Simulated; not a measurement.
**Computed paths: C vacancy in 4H silicon carbide, neutral cell**

Consider C vacancy in 4H silicon carbide, neutral cell. Level of theory: PBE, PAW (plane waves to 420 eV).

Settings: 72 host sites, the relaxed PBE lattice, the Γ point alone, smearing 0.01 eV, spin-restricted, no image-charge correction. Energies are static. The charge state is imposed; whether it is stable for some Fermi level was not computed. Forms of the defect that were not tried may lie lower. The order of the sites in energy changes with the mesh.

Barriers: single points on a 2×2×2 k-point mesh shifted by half a step along c at the bands' geometries (in the table they differ from the band's own by 0.49 eV, and are uncertain by at least as much).

```json
[
 {"Route": "one C atom jumps into the vacancy from a nearby C site", "Start site over the lowest site run, 2×2×2 mesh (eV)": "0.00", "Hop (Å)": "3.13", "Forward barrier (eV)": "3.57", "Backward barrier (eV)": "3.57", "Neighbours at the start": "Si at 1.89, 3 Si at 1.90 Å", "Neighbours at the saddle": "Si at 1.82, Si at 2.03, 2 Si at 2.17, Si at 2.32 Å", "Saddle order": "not checked", "Forward, on the band's own sampling (eV)": "3.08"}
]
```

Paths come from CI-NEB runs.   A further band (one C atom jumps into the vacancy from a nearby C site, 3.02 Å) gave 2.93 eV forward on its own sampling, 2.93 eV above the lowest site run at Γ, and 2.99 eV forward on the 2×2×2 mesh. A further band (one C atom jumps into the vacancy from a nearby C site, 2.99 Å) gave 3.05 eV forward on its own sampling, 3.26 eV above the lowest site run at Γ, and 3.77 eV forward and 3.32 eV backward on the 2×2×2 mesh.
